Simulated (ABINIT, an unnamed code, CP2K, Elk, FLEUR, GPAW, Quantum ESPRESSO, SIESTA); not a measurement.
Code comparison for Te2Ru (Pnnm, 6 atoms in the cell)

Self-consistent single point.

```
CELL_PARAMETERS angstrom
      5.27597     0.00000     0.00000
      0.00000     6.37117     0.00000
      0.00000     0.00000     3.99973
ATOMIC_POSITIONS crystal
  Te 0.21981 0.36691 0.00000
  Te 0.78019 0.63309 0.00000
  Te 0.71981 0.13309 0.50000
  Te 0.28019 0.86691 0.50000
  Ru 0.00000 0.00000 0.00000
  Ru 0.50000 0.50000 0.50000
```

All programs got the same cell, k-point mesh and kind of occupations (in the unnamed code's words: kpoints.mp_grid.grid = 3 3 4; scf.occupations.method = fermi_dirac; scf.occupations.width = 0.01 eV); potentials, basis and cutoffs are each program's usual ones.

```tsv
code	model	pressure (GPa)	largest force (eV/Å)	gap on the mesh (eV)	k-points	cutoff
Elk	PBEsol, all-electron FP-LAPW, Elk's shipped species files, APW+lo basis with extra local orbitals	–	–	0.462	12	rgkmax 7.5
SIESTA	GGA PBEsol, numerical atomic orbitals DZP, PseudoDojo PBEsol standard norm-conserving potentials (rewritten from UPF to PSML)	4.40	0.280	0.447	20	grid 400 Ry
CP2K	PBEsol, GPW, TZVP-MOLOPT-SR-GTH basis, GTH-PBE potentials (GTH_POTENTIALS)	5.16	0.162	0.505	19	grid 500 Ry
unnamed code	PBEsol, PAW files made with PBE	0.44	0.118	0.454	12	default
ABINIT	PBEsol, norm-conserving pseudopotentials (PseudoDojo nc-sr-04 PBEsol standard)	0.43	0.114	0.453	12	42 Ha
Quantum ESPRESSO	PBEsol, GBRV 1.5 ultrasoft (PBESOL) pseudopotentials	1.97	0.077	0.533	12	40 Ry
FLEUR	PBEsol, all-electron FLAPW (FLEUR), scalar-relativistic valence	–	0.113	0.455	12	Kmax 4.4 1/bohr
GPAW	PBEsol, GPAW PAW datasets PBEsol (made by gpaw-setup)	-0.56	0.121	0.454	12	600 eV
```

A dash marks a value that a program does not give, or that is left out as unsure.

Gaps are read on the mesh. Another mesh or the band path gives a smaller gap, so these values are not converged in the mesh.

The spread over the programs that give each value: pressure within 5.72 GPa; largest force within 0.203 eV/Å; gap on the mesh within 0.086 eV.

The starting cell comes from a database of computed structures (which also holds hypothetical and non-ambient phases and stackings), without a prior relaxation at this level. Its lattice was rescaled by a random factor within 2.5 % of one. On the unnamed code's run: Spin-orbit coupling is off. Another mesh or the band path of this cell gives a smaller gap, so this value is not converged in the mesh.

Why do the programs differ, and what cannot be compared?

Differences of this kind can come from the potentials, where these differ, and from what each basis and cutoff leave unconverged. The valence holds different numbers of electrons (SIESTA 96, CP2K 56, the unnamed code 96, ABINIT 96, Quantum ESPRESSO 56, FLEUR 92, GPAW 56). The zero of total energies and Fermi levels follows the potentials and each program's conventions, so they are not compared here. SIESTA and CP2K use small atom-centred bases, whose incompleteness enters pressures, forces and empty levels differently from a plane-wave cutoff. Elk and FLEUR treat all electrons, but the usual bases taken here (sphere radii, linearisation, local orbitals, empty states) were not tested for convergence, so the values are no reference for the others. The unnamed code's pressure is given at a fixed set of plane waves, as the other plane-wave codes print theirs; with its correction for the finite basis it is 0.52 GPa. The programs reduce the same mesh by symmetry to different extents, which changes the work and not the result. In the pressure, SIESTA (by 3.97), CP2K (by 4.73) and Quantum ESPRESSO (by 1.54) lie more than 1 GPa from the median of the plane-wave programs. In the force vectors, SIESTA (by 0.185) and CP2K (by 0.081) lie more than 0.08 eV/Å from the median of the plane-wave programs.

Keys are those of the unnamed code.
